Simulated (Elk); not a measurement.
Elk run on Yb (Fm-3m, 1 atom in the cell): self-consistent single point.

Method of the run: PBE, all-electron FP-LAPW, Elk's shipped species files, APW+lo basis with extra local orbitals (Elk).

```
Yb
1.0
    0.00000     2.75370     2.75370
    2.75370     0.00000     2.75370
    2.75370     2.75370     0.00000
Yb
1
Direct
  0.00000   0.00000   0.00000
```

Reference input (self-consistent single point, DFT, PBE, all-electron FP-LAPW, Elk's shipped species files, APW+lo basis with extra local orbitals): xctype = 20; rgkmax = 8; stype = 3; swidth = 0.00367493 Ha; ngridk = 10 10 10; gmaxvr = 16 1/bohr; nxlo = 2; lorbcnd = true; lmaxi = 3. This run's input differs from it in these lines:

```diff
@@ -25,3 +25,3 @@
 swidth
-  0.00367493
+  0.0110248
 
@@ -42,3 +42,3 @@
 ngridk
-  10 10 10
+  9 9 9
```

Output (repeated stretches shortened):

```
│ Self-consistent loop started │
│ Loop number : 1 │
 total energy                :     -13894.6925449
│ Loop number : 2 │
 total energy                :     -13932.7590264
RMS change in Kohn-Sham potential (target) :    1.797438922     (  0.1000000000E-05)
Absolute change in total energy (target)   :    38.06648156     (  0.1000000000E-03)
│ Loop number : 3 │
 total energy                :     -14042.7207509
RMS change in Kohn-Sham potential (target) :   0.4266285149     (  0.1000000000E-05)
Absolute change in total energy (target)   :    119.4783449     (  0.1000000000E-03)
│ Loop number : 4 │
   [... lines left out ...]
Absolute change in total energy (target)   :   0.1112055488E-03 (  0.1000000000E-03)
│ Loop number : 17 │
 total energy                :     -14076.0520752
RMS change in Kohn-Sham potential (target) :   0.6935517925E-06 (  0.1000000000E-05)
Absolute change in total energy (target)   :   0.1511397968E-03 (  0.1000000000E-03)
│ Loop number : 18 │
 total energy                :     -14076.0520328
RMS change in Kohn-Sham potential (target) :   0.1012975892E-06 (  0.1000000000E-05)
Absolute change in total energy (target)   :   0.8020847417E-04 (  0.1000000000E-03)
Convergence targets achieved

│ Loop number : 19 │

Energies :
 Fermi                       :     0.142618748622
 total energy                :     -14076.0520250

Density of states at Fermi energy :    59.96775173
 (states/Hartree/unit cell)

Estimated indirect band gap :   0.2501129034E-02
 from k-point     17 to k-point     31
Estimated direct band gap   :   0.1346902229E-01
 at k-point     31

Charges :
 core                        :    46.00000000
 valence                     :    24.00000000
 interstitial                :    1.871678358
 muffin-tins (core leakage)
  species :    1 (Yb)
   atom    1                 :    68.12832164     (  0.1089586242E-05)
 total in muffin-tins        :    68.12832164
 total calculated charge     :    69.99703354
 total charge                :    70.00000000
 error                       :   0.2966458430E-02

│ Self-consistent loop stopped │
```

The run converged in 19 iterations. The count includes the last loop, which Elk runs after its targets are met. Against the reference run the free energy falls by 374 meV/atom.

The starting cell has typed, rounded lattice constants, without a prior relaxation at this level. Its lattice was rescaled by up to half a per cent. Spin-orbit coupling is off. Spin polarisation is off. Values depend on the basis (sphere radii, cutoffs, local orbitals), which need not be converged. The log's line on a gap gives a spacing of levels on this mesh, which the program prints for metals too.
